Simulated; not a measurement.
AlAs: element substitutions

The parent structure is AlAs in the zinc blende structure (space group F-43m, No. 216; a = 5.674 Å).

Each row replaces one element on all its sites; cell and atoms are relaxed.

Calculations: PBEsol, scalar-relativistic without spin-orbit coupling, earlier PAW set.

```tsv
case	band gap	density
base	1.34 eV	3.70 g/cm³
As → N	3.19 eV	3.25 g/cm³
Al → P	zero	3.68 g/cm³
Al → Co	zero	6.48 g/cm³
```

No phonon test of stability was made. As relaxed here, AsP and CoAs are hypothetical phases, not in the database extracts checked. Starting moments died away, wholly or in part, for Al → Co; another magnetic solution may exist. The final runs are not spin-polarised. This is not the structure that AlN has at room temperature and ambient pressure.
